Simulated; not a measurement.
**Response to strain in WN**

Start from WN (space group P-6m2, No. 187; a = 2.8417 Å, c = 2.8776 Å; relaxed with 0.1 eV smearing).

Strains are applied to the cell and any free atomic positions relax.

Computed with PBEsol, scalar-relativistic without spin-orbit coupling.

Notes on the quantities. pressure: mean of the normal stresses, compression positive.

```json
[
 {"isotropic strain (%)": "-4.82", "pressure (GPa)": "83.3"},
 {"isotropic strain (%)": "-4.51", "pressure (GPa)": "?"},
 {"isotropic strain (%)": "0", "pressure (GPa)": "0.0"},
 {"isotropic strain (%)": "3.65", "pressure (GPa)": "-34.2"},
 {"isotropic strain (%)": "5.01", "pressure (GPa)": "-42.7"}
]
```

### Question
Fit P = P₀ − Bδ + Cδ² with δ = (1 + ε)³ − 1 to the rows shown and predict the withheld row.

### Answer
Least squares on the printed values gives P₀ = 0.7 GPa, B = 445 GPa, C = 1110 GPa (largest residual 1.3 GPa; B is a coefficient of this fit over a wide range at held cell shape, and lies above the bulk modulus at zero strain because the cubic term is left out); this predicts 76.9 GPa, and the run gives 76.1 GPa, 0.8 lower.

Whether these cells are dynamically stable was not tested. All final runs are without spin polarisation. An odd electron count without spin: WN.
